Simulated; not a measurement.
Step 5 of the relaxation of Si vacancy in HfSiO4 (I4_1/amd), charge −2: positions (Å) and forces (eV/Å). Computed with PBE, PAW (plane waves to 420 eV). 2×2×2 shifted k-points, spin-polarised from a moment of 2 μB. The relaxation began from the geometry relaxed at the charge before, with small random moves.

```
95
Lattice="6.6453 6.6453 0.0000 -6.6453 6.6453 0.0000 0.0000 0.0000 12.0284" Properties=species:S:1:pos:R:3:forces:R:3 pbc="T T T"
Hf    -0.0149    -0.0687     0.1270   -0.0737    0.0680   -0.0022
Hf    -3.3359     3.3267     2.9961   -0.0426    0.1053    0.0587
Hf    -0.0133     3.3326     1.5126    0.1056    0.0112   -0.0330
Hf    -3.4038     6.6506     4.5214   -0.1940    0.0430   -0.0043
Hf     3.3196     3.3200     3.0041    0.0565   -0.0105   -0.0147
Hf    -0.0104     6.6511     0.0155   -0.0462    0.1328   -0.1217
Hf     3.3316     6.6479     4.4927   -0.0693   -0.0824   -0.0094
Hf    -0.0129    10.0592     1.4861   -0.0933    0.0042   -0.0009
Si    -3.3325     3.3221    -0.0078   -0.0262    0.0222   -0.0969
Si    -0.0111     3.3319     4.5027    0.1390   -0.0604    0.0634
Si    -3.3387     6.6419     1.5133    0.0043    0.0931    0.0108
Si     3.3091     3.3277    -0.0004    0.0432   -0.0127   -0.0228
Si    -0.0208     6.6765     3.0049   -0.0153    0.0789    0.0016
Si     3.3117     6.6497     1.4973    0.0757   -0.1503    0.0027
Si     0.0006     9.9758     4.4919   -0.1341    0.0531   -0.0245
O      0.0012     1.3051     1.7372    0.0172   -0.0396    0.0670
O     -2.1146     3.3485     1.0798    0.0354   -0.0184    0.0311
O     -3.3171     4.5433     4.9262    0.0141   -0.0591   -0.0138
O     -5.3528     6.7488     4.2185   -0.1554   -0.1072    0.0119
O     -0.0096     2.1402     5.6185   -0.0537    0.0214   -0.0618
O     -1.2371     3.3288     3.4208   -0.0098    0.0008   -0.0566
O     -3.3289     5.4164     2.5920    0.0056   -0.0528   -0.0043
O     -4.5296     6.6278     0.3966   -0.0674   -0.0272    0.0368
O      1.2183     3.3469     3.4199   -0.0991   -0.0287    0.0058
O     -0.0090     4.5583     5.5921    0.0146    0.0326   -0.0504
O     -2.1079     6.6386     0.4206    0.0058   -0.0061    0.0108
O     -3.3267     7.8811     2.5792    0.0206    0.0206   -0.0481
O      2.0900     3.3583     1.0848   -0.0257   -0.0041   -0.0250
O     -0.0163     5.4478     1.9196    0.0002   -0.0850   -0.0014
O     -1.2309     6.6653     4.1005    0.0507   -0.0218   -0.0328
O     -3.3127     8.7543     4.9281    0.0126    0.0541    0.0037
O      3.2897     4.5491     4.9246   -0.0265   -0.0210    0.0221
O      1.2098     6.6649     4.0880   -0.0019   -0.0239   -0.0199
O     -0.0167     7.8856     1.9067    0.0085   -0.0991    0.0548
O     -2.1142     9.9518     1.0778   -0.0747   -0.0068   -0.0300
O      3.3001     5.4228     2.5834   -0.0004    0.0541   -0.0164
O      2.0797     6.6443     0.4136   -0.0213   -0.0038    0.0240
O      0.0027     8.7486     5.5868    0.0057   -0.0549   -0.0294
O     -1.2385     9.9710     3.4240    0.0142   -0.0318    0.0541
O      4.4979     6.6442     0.3758   -0.0511    0.0658    0.0361
O      3.3103     7.8803     2.5738    0.0305   -0.0024    0.0413
O      1.2260     9.9731     3.4119    0.0217    0.0051   -0.0127
O      0.0089    11.1679     5.6061    0.0448    0.0072   -0.0410
O      5.3504     6.5974     4.2227   -0.0043    0.0769    0.0195
O      3.3083     8.7462     4.9211   -0.0010   -0.0083   -0.0738
O      2.0904     9.9627     1.0701    0.0241    0.0059    0.0625
O     -0.1305    12.0132     1.7722    0.1781    0.0314    0.0415
Hf     0.0484     0.0088     5.8383    0.2065   -0.0242    0.0478
Hf    -3.3228     3.3116     9.0131   -0.0658    0.1025   -0.0043
Hf    -0.0017     3.2942     7.5177   -0.0570    0.0182   -0.0121
Hf    -3.3487     6.6456    10.5357    0.0226   -0.0733   -0.0681
Hf     3.3160     3.3180     9.0192    0.0944   -0.0089   -0.0313
Hf    -0.0115     6.6480     5.9953   -0.0293    0.0352    0.0761
Hf     3.3354     6.6427    10.5171    0.0727   -0.0012   -0.0461
Hf    -0.0039     9.9852     7.4932    0.0271    0.0122    0.0930
Si     0.0006    -0.0101     9.0106   -0.0062   -0.0514    0.0043
Si    -3.3219     3.3208     6.0052   -0.0409    0.0456    0.0870
Si    -0.0073     3.3097    10.5350    0.0020   -0.0283   -0.0428
Si    -3.2970     6.6366     7.5379   -0.0296   -0.0304    0.0349
Si     3.3151     3.3278     6.0087    0.0119    0.0008    0.0238
Si    -0.0032     6.6368     9.0176   -0.0343    0.0242   -0.0113
Si     3.3260     6.6420     7.4985    0.0313   -0.0221    0.0237
Si    -0.0006     9.9282    10.4926   -0.0060   -0.0249   -0.0626
O     -0.0009     1.2361     7.9465    0.0158   -0.0059   -0.0204
O     -2.1030     3.3193     7.1010    0.0266    0.0009    0.0142
O     -3.3361     4.5368    10.9243    0.0254   -0.0410    0.0595
O     -5.4041     6.6332    10.0828    0.0177    0.0176    0.0151
O     -0.0164     2.0795    11.6134    0.0065    0.0731   -0.1237
O     -1.2308     3.3144     9.4415    0.0591   -0.0076    0.0359
O     -3.2877     5.4093     8.6219   -0.0040   -0.0047   -0.0288
O     -4.5358     6.6191     6.4942    0.0453    0.0189    0.0563
O      1.2230     3.3148     9.4479   -0.0513    0.0152    0.0278
O     -0.0084     4.5471    11.6054   -0.0009   -0.0066    0.0573
O     -2.0793     6.6486     6.4539    0.0062   -0.0082   -0.0314
O     -3.3059     7.8686     8.6178    0.0124    0.0436    0.0287
O      2.0986     3.3179     7.1092   -0.0223    0.0035   -0.0020
O     -0.0001     5.4043     7.9390    0.0027    0.0009   -0.0017
O     -1.2296     6.6387    10.1076    0.0209   -0.0019    0.0179
O     -3.3401     8.7490    10.9409    0.0005   -0.0261    0.0015
O      3.3210     4.5416    10.9256   -0.0188    0.0049   -0.0058
O      1.2269     6.6383    10.0995    0.0151   -0.0114    0.0019
O     -0.0054     7.8624     7.9267    0.0141   -0.0046   -0.0139
O     -2.1077     9.9718     7.0962   -0.0073    0.0047   -0.0129
O      3.3210     5.4152     8.5890   -0.0121   -0.0105   -0.0038
O      2.0855     6.6436     6.4342    0.0627    0.0002   -0.0694
O     -0.0097     8.7175    11.5825    0.0029   -0.0179    0.0201
O     -1.2336     9.9351     9.4155   -0.0217    0.0005    0.0029
O      4.5553     6.6532     6.4203   -0.0733    0.0077    0.0459
O      3.3228     7.8656     8.5910    0.0084   -0.0113    0.0201
O      1.2269     9.9225     9.4100    0.0227    0.0047   -0.0168
O      0.0146    11.1699    11.5335    0.0088   -0.0338   -0.0215
O      5.4073     6.6343    10.0888   -0.0277   -0.0030   -0.0100
O      3.3156     8.7417    10.9308    0.0092    0.0346    0.0196
O      2.1044     9.9639     7.0983    0.0180    0.0022   -0.0133
O     -0.0018    12.0376     7.9441   -0.0029    0.0172    0.0251
```

The cell's energy here lies 0.033 eV above the relaxed end, reached after 12 steps.
